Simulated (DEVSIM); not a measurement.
System: abrupt In0.49Ga0.51P n-p junction, at 300 K.

```csv
layer (left to right),material,thickness (μm),Nd (cm⁻³),Na (cm⁻³),τn (s),τp (s)
1,In0.49Ga0.51P,0.790,5.7e16,-,1.7e-9,1.7e-9
2,In0.49Ga0.51P,0.310,-,7.3e14,1.7e-9,1.7e-9
```

Left contact: ohmic. Right contact: ohmic. Voltage is applied to the left contact. Recombination: SRH at mid-gap, Auger. Mobility is constant in doping.

This is a model device: material constants are rounded textbook-type values typed into the input, and sizes, dopings and lifetimes were drawn at random. Values at 300 K.

```
parameter      In0.49Ga0.51P
-------------  -------------
gap (eV)                1.89
affinity (eV)              4
permittivity            11.8
Nc (cm⁻³)               9e17
Nv (cm⁻³)             1.3e19
μn (cm²/Vs)             1500
μp (cm²/Vs)               80
Cn (cm⁶/s)             3e-30
Cp (cm⁶/s)             3e-30
```

Model (solved in DEVSIM): 1D drift-diffusion, Boltzmann statistics, complete ionisation; no tunnelling, impact ionisation, image-force lowering or self-heating.

Q: Tabulate band edges, carrier densities and field at zero bias.

A: Energies count from the Fermi level of the right contact; mesh points crowd at the junctions.

```tsv
x (μm)	Ec (eV)	Ev (eV)	n (cm⁻³)	p (cm⁻³)	field (V/cm)
0.000	0.071	-1.819	5.7e16	< 1e2	≈ 0
0.01342	0.071	-1.819	5.7e16	< 1e2	≈ 0
0.03386	0.071	-1.819	5.7e16	< 1e2	≈ 0
0.06856	0.071	-1.819	5.7e16	< 1e2	≈ 0
0.1416	0.071	-1.819	5.7e16	< 1e2	≈ 0
0.2292	0.071	-1.819	5.7e16	< 1e2	≈ 0
0.3627	0.071	-1.819	5.7e16	< 1e2	≈ 0
0.5499	0.071	-1.819	5.7e16	< 1e2	≈ 0
0.6413	0.071	-1.819	5.7e16	< 1e2	42
0.7012	0.074	-1.816	5.2e16	< 1e2	1300
0.7433	0.094	-1.796	2.4e16	< 1e2	12000
0.7749	0.164	-1.726	1.6e15	< 1e2	34000
0.7889	0.220	-1.670	1.8e14	< 1e2	46000
0.8004	0.274	-1.616	2.2e13	< 1e2	47000
0.8266	0.398	-1.492	1.9e11	< 1e2	47000
0.8566	0.538	-1.352	8.4e8	< 1e2	47000
0.9003	0.740	-1.150	330000	< 1e2	46000
0.9630	1.026	-0.864	< 1e2	40000	45000
1.030	1.326	-0.564	< 1e2	4.4e9	45000
1.061	1.464	-0.426	< 1e2	9.2e11	44000
1.082	1.558	-0.331	< 1e2	3.5e13	44000
1.100	1.637	-0.253	< 1e2	7.3e14	44000
```
